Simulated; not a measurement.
An input (PBE, PAW, cutoff 420 eV, without spin-orbit coupling):

Input:
```yaml
crystal:
  lattice:
    - [5.6322656446, 0, 0]
    - [0, 5.6322656446, 0]
    - [0, 0, 5.6322656446]
  atoms:
    - { symbol: Tb, position: [0, 0, 0], spin: 5.8 }
    - { symbol: Hg, position: [0.5, 0.5, 0.5], spin: 0 }
    - { symbol: Br, position: [0, 0.5, 0.5], spin: 0 }
    - { symbol: Br, position: [0.5, 0.5, 0], spin: 0 }
    - { symbol: Br, position: [0.5, 0, 0.5], spin: 0 }
basis: { ecutwfc: 420, ecutrho_ratio: 4, xc_grid: 2, fft_grid_basis: typed }
kpoints: { mp_grid: { grid: [8, 8, 8] } }
hamiltonian:
  xc: pbe
  dispersion: none
  pseudopotentials: { kind: paw }
magnetization: { spin_polarized: true }
scf: { occupations: { method: fermi_dirac, width: 0.05 } }
output: { forces: true, stress: true }
checkpoint: { write: state.ck, write_every: 1000 }
```

Q: Which symmetry and how many k-points will the program report at the start, from the structure as read, and about how many plane waves at Γ?

A: Space group Pm-3m (ITA 221) with 48 operations, k-points 35 of 512, and 3431 plane waves at Γ. The run ended on 105 k-points, since the electronic state that it reached has less than cubic symmetry.

The magnetic state is the one reached from the starting moments; the real material's order can differ, and small cells can't hold many antiferromagnetic ones. Open 4f shells without U can come out too itinerant, with volumes far too small; the f state was not checked. Stability against distortions was not tested. No Hubbard U is applied, and correlation can decide whether such a compound is a metal. The cell was made from NaHgBr3 by this change: Na → Tb; the result is a hypothetical phase, not in the database extracts checked. Many cubic perovskites are stable only at high temperature; tilts and polar distortions were not tested.
